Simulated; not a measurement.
Data:

```yaml
crystal:
  lattice:
    - [0.00000, 2.96866, 2.96866]
    - [2.96866, 0.00000, 2.96866]
    - [2.96866, 2.96866, 0.00000]
  atoms:
    - { symbol: In, position: [0.75000, 0.75000, 0.75000] }
    - { symbol: As, position: [0.00000, 0.00000, 0.00000] }
```

Level of theory: PBEsol, rigid bands (plane waves, PAW, scalar-relativistic). Condition of this run: hydrostatic pressure 5 GPa (the target of the relaxation). Cell: cell and atoms relaxed with PBEsol, then loaded as said.

Task: Is this a good metal at this level?

Result: No. No gap shows, but r2SCAN opens one on the same cell, so the missing gap may be the functional's error (that test had no spin-orbit coupling). N(E_F) = 0.00081 states/eV a cell at 300 K and the Drude plasma energy along the best axis is 0.130 eV, tens of times under that of a simple or noble metal.

Spin-orbit coupling is left out; it can open or close a small gap.
